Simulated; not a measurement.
Take Si in the diamond structure (space group Fd-3m, No. 227; a = 5.4441 Å) as the base.

The other end (x = 1) is Ge in the diamond structure (space group Fd-3m, No. 227): 22.82 Å³/atom, gap 0.37 eV.

Computed with r2SCAN (PAW, no SOC), earlier PAW set.

For the base:

```
Quantity            Value
---------------  --------
Volume per atom  20.17 Å³
Band gap          0.78 eV
```

One thing is altered: a fraction x = 0.25 of the Si sites is given to Ge, ordered in a cell of 8 atoms (starting symmetry Cmcm) and fully relaxed.

Starting cell:

```
CELL_PARAMETERS angstrom
     -2.75150     0.00000    -2.75150
     -2.75150    -5.50300     2.75150
     -2.75150     5.50300     2.75150
ATOMIC_POSITIONS crystal
  Si 0.00000 0.75000 0.25000
  Ge 0.50000 0.25000 0.25000
  Si 0.50000 0.75000 0.75000
  Si 0.00000 0.25000 0.75000
  Si 0.50000 0.62500 0.37500
  Ge 0.00000 0.12500 0.37500
  Si 0.00000 0.62500 0.87500
  Si 0.50000 0.12500 0.87500
```

Task: What happens to the gap character?

Result: The gap character (in this cell's own zone, which can be folded) is indirect, Γ → k = (0.200, -0.200, 0) in the reciprocal basis of the relaxed primitive cell, whose vectors are ordered differently from the starting cell's: two of 6.73 Å first, the one of 3.89 Å last. This is the lowest point on the 5 × 5 × 9 k-mesh; the true minimum can lie between mesh points.

Task: Predict the new volume per atom.

Result: The volume per atom goes up by 0.57 Å³ (20.17 Å³ → 20.74 Å³).

Task: Predict the new band gap.

Result: The band gap falls by 0.11 eV (0.78 eV → 0.67 eV).

These are small ordered cells, not random alloys; other orderings at the same x differ. Whether these cells are dynamically stable was not tested. The real Ge has an indirect gap at ambient pressure; r2SCAN orders its close-lying valleys differently. k-point labels follow each cell's own Brillouin zone.
